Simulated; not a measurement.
Here is the system:

```xyz
2
Lattice="0.0000 3.1075 3.1075 3.1075 0.0000 3.1075 3.1075 3.1075 0.0000" Properties=species:S:1:pos:R:3 pbc="T T T"
Ga     0.0000     0.0000     0.0000
Sb     4.6613     4.6613     4.6613
```

Level of theory: PBE, rigid bands (plane waves, PAW, scalar-relativistic). Condition of this run: functional PBE, cell relaxed with it. Cell: cell and atoms relaxed with PBE.

Question: Is this a good metal at this level?

Answer: No. No gap shows, but r2SCAN opens one on the same cell, so the missing gap may be the functional's error (that test had no spin-orbit coupling). N(E_F) = 0.0022 states/eV a cell at 300 K and the Drude plasma energy along the best axis is 0.167 eV, far under the several eV or more of a simple or noble metal.

Spin-orbit coupling is left out; it can open or close a small gap.
